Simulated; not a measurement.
## Energy of zinc-blende MgSe (model structure) less that of rock-salt MgSe, by level of theory

No measured value is used here.

```csv
level (code),value (meV/atom)
LDA,55
PBE,-14
PBEsol,___
r²SCAN,-6
HSE06,-10
PBE0,___
```

Question: Fill in the missing entries.

Answer: 
- PBEsol, value (meV/atom): 50
- PBE0, value (meV/atom): -8

Values are at the level's own equilibrium cell; PBE0 at the r²SCAN cell. The program's density-functional and Hartree–Fock values are scalar-relativistic unless marked +SOC, with PAW data made under PBE.

A model structure was made by putting elements into a prototype or built by hand; it is no filed structure, need not be a known phase, and can be a saddle point held by its symmetry.
